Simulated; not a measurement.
Antifluorite K2O was calculated with B3LYP (VWN-RPA form) (PAW).

Numerical settings: plane-wave cutoff 460 eV, 8×8×8 k mesh, Fermi–Dirac smearing 0.01 eV, scalar-relativistic PAW data made under PBE.

The cell has the measured lattice parameters. Conventional cell: a = 6.4401 Å, b = 6.4401 Å, c = 6.4401 Å, α = 90.00°, β = 90.00°, γ = 90.00°.

```xyz
3
Lattice="0.0000 3.2201 3.2201 3.2201 0.0000 3.2201 3.2201 3.2201 0.0000" Properties=species:S:1:pos:R:3 pbc="T T T"
K      1.6100     1.6100     1.6100
K      4.8301     4.8301     4.8301
O      0.0000     0.0000     0.0000
```

Task: List the 11 lowest band energies at Γ above −25 eV (eV, relative to the valence band maximum), grouping those that round alike.

Result: At Γ: -15.41, -14.05 (×3), -13.37 (×3), -0.46 (×3), 3.40.

Note: cell and atoms aren't relaxed at this level (pressure 0.3 GPa).
